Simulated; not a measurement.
# Carrier properties of BN under load (space group P6_3mc)

Here is the system:

```xyz
4
Lattice="2.5630 0.0000 0.0000 -1.2815 2.2196 0.0000 0.0000 0.0000 4.1990" Properties=species:S:1:pos:R:3 pbc="T T T"
B      0.0000     1.4798     0.0006
B      1.2815     0.7399     2.1001
N      0.0000     1.4798     1.5740
N      1.2815     0.7399     3.6735
```

Level of theory: PBE, rigid bands (plane waves, PAW, scalar-relativistic). Condition of this run: biaxial stress in the c plane of -9 GPa (compression positive) (the target of the relaxation). Geometry: cell and atoms relaxed with PBEsol, then loaded as said.

- band gap = 5.27 eV
- electron conductivity mass (300 K, dilute) = 0.52 (x), 0.52 (y), 0.31 (z) mₑ
- hole conductivity mass (300 K, dilute) = 0.86 (x), 0.86 (y), 1.27 (z) mₑ
- effective density of states N_c (300 K) = 1.4e19 cm⁻³
- effective density of states N_v (300 K) = 5.0e19 cm⁻³
- density-of-states mass, electrons = 0.69 mₑ
- density-of-states mass, holes = 1.59 mₑ
- Seebeck coefficient, n-type 1e19 cm⁻³, 300 K = -252 μV/K
- best n-type power factor at 300 K for τ = 10 fs (best axis; densities from 1e16 to 1e21 cm⁻³ tried, whether or not they can be reached) = 7.7 μW/(cm·K²) at 3e19 cm⁻³
- Seebeck coefficient, p-type 1e19 cm⁻³, 300 K = 353 μV/K
- best p-type power factor at 300 K for τ = 10 fs (best axis; densities from 1e16 to 1e21 cm⁻³ tried, whether or not they can be reached) = 9.2 μW/(cm·K²) at 1e20 cm⁻³

Rigid bands; masses and Seebeck coefficients take one relaxation time τ for all states and one kind of carrier; polarons and phonon drag are left out. Spin-orbit coupling is left out. Geometry: cell and atoms relaxed with PBEsol.
